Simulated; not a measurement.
FeAs2, response to strain

Start from FeAs2 (space group Pnnm, No. 58; a = 5.244 Å, b = 5.906 Å, c = 2.841 Å; non-magnetic). Axes: x, y, z lie along a, b, c of the conventional cell.

Strains are applied to the cell and any free atomic positions relax.

The values are results of Kohn–Sham DFT with the PBEsol functional, run with PAW and 420 eV plane waves, no spin-orbit coupling, not measurements.

Notes on the quantities. pressure: mean of the normal stresses, compression positive; energy relative to the base: free energy F.

```tsv
variant	pressure	volume per atom	band gap	smallest direct gap	energy relative to the base
base	0.00 GPa	14.66 Å³	0.25 eV	0.52 eV	0 meV/atom
isotropic strain +1.74 %	-7.38 GPa	15.44 Å³	0.23 eV	0.47 eV	+19 meV/atom
isotropic strain +4.97 %	-16.60 GPa	16.96 Å³	0.18 eV	0.37 eV	+137 meV/atom
uniaxial strain ε_yy = −0.98 %	1.75 GPa	14.52 Å³	0.22 eV	0.51 eV	+1.8 meV/atom
uniaxial strain ε_zz = +0.56 %	-0.75 GPa	14.74 Å³	0.24 eV	0.51 eV	+0.4 meV/atom
```

Whether these cells are dynamically stable was not tested. Seeded moments were not kept for the base. The final runs are not spin-polarised. A zero or small gap of FeAs2 can be the functional's error rather than a property of the material.
